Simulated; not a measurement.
**1T (CdI2-type) MgBr2**

Computed with r²SCAN (plane waves, PAW).

Numerical settings: plane-wave cutoff 500 eV, 12×12×6 k mesh (along the axes of the cell as run), Fermi–Dirac smearing 0.05 eV, scalar-relativistic PAW data made under PBE.

Cell (relaxed at this level):

```cif
data_Br2Mg
_chemical_formula_sum 'Mg1 Br2'
_space_group_name_H-M_alt 'P 1'
_space_group_IT_number 1
_cell_length_a 3.85128
_cell_length_b 3.85128
_cell_length_c 6.52411
_cell_angle_alpha 90.000
_cell_angle_beta 90.000
_cell_angle_gamma 120.000
loop_
_space_group_symop_operation_xyz
  'x, y, z'
loop_
_atom_site_label
_atom_site_type_symbol
_atom_site_fract_x
_atom_site_fract_y
_atom_site_fract_z
_atom_site_occupancy
Mg1 Mg 0.00000 0.00000 0.00000 1
Br1 Br 0.33333 0.66667 0.22941 1
Br2 Br 0.66667 0.33333 0.77059 1
```

* **band gap**: 5.27 eV (on the SCF k mesh)

Note: the cell comes from a level without a dispersion term, which matters for the spacing of layers, chains or molecules; the volume lies 6 % above that of the published cell; the cell has widely spaced layers and the level no dispersion term, so their spacing and the moduli can rest on weak binding.

Spin–orbit coupling is not included.

Computed values are for the static lattice.

It cost very roughly 80 core-seconds of CPU time.
